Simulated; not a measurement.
A 81-atom cell of In vacancy + 2 H in bixbyite In2O3, charge −1, off equilibrium (a step of a relaxation). Method: PBE, PAW (plane waves to 420 eV). 2×2×2 Γ-centred k-points, no spin polarisation. The relaxation began from host sites, with small random moves. Other starts of this defect can end lower.

```
81
Lattice="10.290 0.000 0.000 0.000 10.290 0.000 0.000 0.000 10.290" Properties=species:S:1:pos:R:3 pbc="T T T"
In    -0.019     2.629     4.799
In    -0.028     2.561     9.993
In     0.007     7.722     0.350
In    -0.002     7.714     5.502
In     0.351     0.001     7.726
In     0.342     5.166     2.517
In     2.573     0.395     5.183
In     2.572     2.580     7.721
In     2.590     4.745     0.026
In     2.554     5.528     5.099
In     2.572     7.712     2.565
In     2.577     7.710     7.719
In     2.542     9.950    -0.051
In     4.758     0.040     2.548
In     4.790     5.139     7.718
In     5.174     2.522     0.363
In     5.159     2.514     5.500
In     5.140     7.712     4.792
In     5.150     7.711     9.938
In     5.489    -0.007     7.721
In     5.487     5.193     2.608
In     7.711     0.353     0.005
In     7.718     2.572     2.563
In     7.713     2.567     7.723
In     7.724     4.801     5.148
In     7.719     5.494     0.009
In     7.725     7.714     2.575
In     7.718     7.726     7.720
In     7.725     9.946     5.147
In     9.883    -0.003     2.561
In     9.941     5.142     7.726
O      1.143     1.592     6.357
O      1.117     3.551     1.267
O      1.137     6.742     3.941
O      1.143     8.698     9.078
O      1.160     1.105     3.539
O      1.212     4.018     8.703
O      1.208     6.274     6.728
O      1.209     9.146     1.588
O      1.586     1.203     9.150
O      1.596     3.885     4.043
O      1.597     6.349     1.133
O      1.589     9.084     6.272
O      3.601     1.247     1.144
O      3.561     3.941     6.278
O      3.556     6.362     9.149
O      3.548     9.075     4.010
O      3.944     1.135     6.733
O      3.891     3.992     1.553
O      3.926     6.282     3.556
O      3.931     9.149     8.695
O      4.046     1.544     3.948
O      4.001     3.554     9.080
O      4.003     6.741     6.354
O      4.005     8.706     1.213
O      6.271     1.591     9.077
O      6.276     3.547     3.932
O      6.283     6.737     1.202
O      6.277     8.707     6.359
O      6.359     1.127     1.591
O      6.349     4.005     6.730
O      6.349     6.285     8.695
O      6.364     9.155     3.556
O      6.735     1.202     6.276
O      6.740     3.934     1.142
O      6.729     6.356     4.017
O      6.736     9.087     9.150
O      8.699     1.202     4.007
O      8.695     3.931     9.162
O      8.702     6.363     6.279
O      8.703     9.087     1.139
O      9.073     1.129     8.701
O      9.087     4.011     3.561
O      9.076     6.281     1.598
O      9.073     9.149     6.736
O      9.163     1.587     1.209
O      9.164     3.553     6.355
O      9.149     6.740     9.076
O      9.161     8.706     3.937
H      1.767     3.140     1.870
H      1.766     1.746     3.144
```

Which atoms (counted from 1) feel the largest forces, and how much energy is released by the end of this relaxation?


| atom | Fx | Fy | Fz | size (eV/Å) |
|---|---|---|---|---|
| In16 | -1.75 | 0.85 | 0.78 | 2.10 |
| In21 | -0.99 | -1.54 | -0.98 | 2.07 |
| In13 | 1.32 | 0.66 | 1.39 | 2.03 |
| In6 | 0.50 | -0.18 | 1.87 | 1.94 |
| O44 | -0.41 | -1.18 | -1.04 | 1.63 |
| In7 | 1.21 | -0.16 | -0.76 | 1.44 |
Relaxation lowers the energy by 1.45 eV.
